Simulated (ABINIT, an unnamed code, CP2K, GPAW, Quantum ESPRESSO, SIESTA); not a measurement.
# SnTe (F-43m, 2 atoms in the cell) computed with different codes at matched settings

Self-consistent single point.

```
CELL_PARAMETERS angstrom
      0.00000     3.61115     3.61115
      3.61115     0.00000     3.61115
      3.61115     3.61115     0.00000
ATOMIC_POSITIONS crystal
  Sn 0.00000 0.00000 0.00000
  Te 0.75000 0.75000 0.75000
```

All programs got the same cell, k-point mesh and kind of occupations (in the unnamed code's words: kpoints.mp_grid.grid = 7 7 7; scf.occupations.method = fermi_dirac; scf.occupations.width = 0.1 eV); potentials, basis and cutoffs are each program's usual ones.

```tsv
code	model	pressure (GPa)	k-points	cutoff
CP2K	PBEsol, GPW, DZVP-MOLOPT-SR-GTH basis, GTH-PBE potentials (GTH_POTENTIALS)	-0.45	172	grid 400 Ry
GPAW	PBEsol, GPAW PAW datasets PBEsol (made by gpaw-setup)	-1.59	20	550 eV
ABINIT	PBEsol, norm-conserving pseudopotentials (PseudoDojo nc-sr-04 PBEsol standard)	-1.47	20	41 Ha
Quantum ESPRESSO	PBEsol, PseudoDojo standard norm-conserving (PBESOL) pseudopotentials	-1.47	20	85 Ry
SIESTA	GGA PBEsol, numerical atomic orbitals DZP, PseudoDojo PBEsol standard norm-conserving potentials (rewritten from UPF to PSML)	-1.87	172	grid 400 Ry
unnamed code	PBEsol, PAW files made with PBE	-1.44	20	default
```

The spread over the programs that give each value: pressure within 1.42 GPa.

The starting cell comes from a database of computed structures (which also holds hypothetical and non-ambient phases and stackings), without a prior relaxation at this level. This one is a hypothetical zincblende form; SnTe ordinarily has the rocksalt structure. On the unnamed code's run: Spin-orbit coupling is off. A gap is left out here, as mesh or smearing make it unsure.

Question: Why do the programs differ, and what cannot be compared?

Answer: Differences of this kind can come from the potentials, where these differ, and from what each basis and cutoff leave unconverged. The valence holds different numbers of electrons (CP2K 10, GPAW 20, ABINIT 30, Quantum ESPRESSO 30, SIESTA 30, the unnamed code 30). The zero of total energies and Fermi levels follows the potentials and each program's conventions, so they are not compared here. CP2K and SIESTA use small atom-centred bases, whose incompleteness enters pressures, forces and empty levels differently from a plane-wave cutoff. The unnamed code's pressure is given at a fixed set of plane waves, as the other plane-wave codes print theirs. The programs reduce the same mesh by symmetry to different extents, which changes the work and not the result. In the pressure, CP2K (by 1.02) lies more than 1 GPa from the median of the plane-wave programs.

Left out of this page: Elk and FLEUR (not drawn, or without a comparable value).

Keys are those of the unnamed code.
